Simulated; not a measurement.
BeS (F-43m), PBEsol with spin-orbit coupling, rigid bands: Condition of this run: hydrostatic pressure -2 GPa (the target of the relaxation). band gap 2.92 eV, N_c = 2.02e19 cm⁻³ and N_v = 4.45e19 cm⁻³ at 300 K, conductivity masses of 0.372 mₑ (electrons) and 0.780 mₑ (holes). Take k_BT = 0.02585 eV.

Task: A film of it is 2 nm thick. Estimate the confinement energies in an infinite well.

Result: ħ²π²/(2m t²) = 0.376 eV·nm²/(m/mₑ × t²) gives 253 meV for electrons and 121 meV for holes, so the gap would widen to about 3.29 eV. Finite barriers and nonparabolic bands lower this, and with several valleys or bands the heaviest mass along the normal sets the lowest level, not this average.

Task: What thermal injection velocity √(2k_BT/πm) limits a ballistic channel?

Result: 8.82e6 cm/s for electrons and 6.09e6 cm/s for holes, a ratio of √(m_h/m_e) = 1.45, for dilute carriers.

Task: Find the intrinsic carrier density and the intrinsic Fermi level.

Result: n_i = √(N_c N_v) exp(−E_g/2k_BT) = 3.00e19 × exp(−56.48) = 8.9e-6 cm⁻³. The level lies (k_BT/2) ln(N_v/N_c) = 10 meV from mid-gap (positive towards the conduction band). Each 0.1 eV added to the gap lowers n_i by a factor of 6.9.

Rigid, parabolic bands with the computed gap; masses take one relaxation time for all states.
